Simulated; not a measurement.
# A computed series for MoS2: response to strain

The reference is MoS2 in the 3R-MoS2 type structure (space group R3m, No. 160; layered, stacked along the Cartesian z axis).

```
MoS2
1.0
    1.57661     0.91026     5.99789
   -1.57661     0.91026     5.99789
    0.00000    -1.82051     5.99789
Mo S
1 2
Direct
  0.00002   0.00002   0.00002
  0.75353   0.75353   0.75353
  0.57975   0.57975   0.57975
```

Cartesian axes are those of the cell as printed.

Strains are applied to the cell and any free atomic positions relax; under biaxial strain the out-of-plane vector relaxes too; under stress the whole cell relaxes.

Levels (PAW, earlier PAW set): PBE-D3(BJ) (420 eV, no spin-orbit coupling); r2SCAN+rVV10 (500 eV, no spin-orbit coupling).

The base cell above is that of PBE-D3(BJ); each level relaxes its own structures.

```json
[
 {"case": "biaxial strain −4.13 %, plane normal [001], relaxed out of plane", "smallest direct gap, PBE-D3(BJ)": "1.95 eV", "smallest direct gap, r2SCAN+rVV10": "2.30 eV"},
 {"case": "biaxial strain −3.33 %, plane normal [001], relaxed out of plane", "smallest direct gap, PBE-D3(BJ)": "2.03 eV", "smallest direct gap, r2SCAN+rVV10": "2.23 eV"},
 {"case": "biaxial strain −1.86 %, plane normal [001], relaxed out of plane", "smallest direct gap, PBE-D3(BJ)": "1.99 eV", "smallest direct gap, r2SCAN+rVV10": "2.03 eV"},
 {"case": "biaxial strain +4.24 %, plane normal [001], relaxed out of plane", "smallest direct gap, PBE-D3(BJ)": "1.34 eV", "smallest direct gap, r2SCAN+rVV10": "1.36 eV"},
 {"case": "isotropic strain −2.53 %", "smallest direct gap, PBE-D3(BJ)": "2.05 eV", "smallest direct gap, r2SCAN+rVV10": "2.10 eV"},
 {"case": "isotropic strain −1.37 %", "smallest direct gap, PBE-D3(BJ)": "1.92 eV", "smallest direct gap, r2SCAN+rVV10": "1.96 eV"},
 {"case": "isotropic strain −1.00 %", "smallest direct gap, PBE-D3(BJ)": "1.88 eV", "smallest direct gap, r2SCAN+rVV10": "1.91 eV"},
 {"case": "uniaxial strain ε_xx = −5.94 %", "smallest direct gap, PBE-D3(BJ)": "2.04 eV", "smallest direct gap, r2SCAN+rVV10": "2.14 eV"},
 {"case": "uniaxial strain ε_xx = +0.25 %", "smallest direct gap, PBE-D3(BJ)": "1.75 eV", "smallest direct gap, r2SCAN+rVV10": "1.78 eV"},
 {"case": "uniaxial strain ε_yy = +1.26 %", "smallest direct gap, PBE-D3(BJ)": "1.69 eV", "smallest direct gap, r2SCAN+rVV10": "1.72 eV"},
 {"case": "tensor shear ε_yz = +3.15 %", "smallest direct gap, PBE-D3(BJ)": "1.73 eV", "smallest direct gap, r2SCAN+rVV10": "1.77 eV"},
 {"case": "uniaxial stress, 5 GPa compression along z", "smallest direct gap, PBE-D3(BJ)": "1.63 eV", "smallest direct gap, r2SCAN+rVV10": "1.70 eV"}
]
```

PBE-D3(BJ) lies below r2SCAN+rVV10 in every row, by up to 0.35 eV. They disagree on the order of biaxial strain −3.33 %, plane normal [001], relaxed out of plane and biaxial strain −4.13 %, plane normal [001], relaxed out of plane and of 6 more pairs.

Stability under load was not tested beyond the relaxation. The unstrained crystal has an indirect gap at both levels, so its smallest direct gap is larger than its fundamental gap. Semilocal functionals such as these usually underestimate gaps.
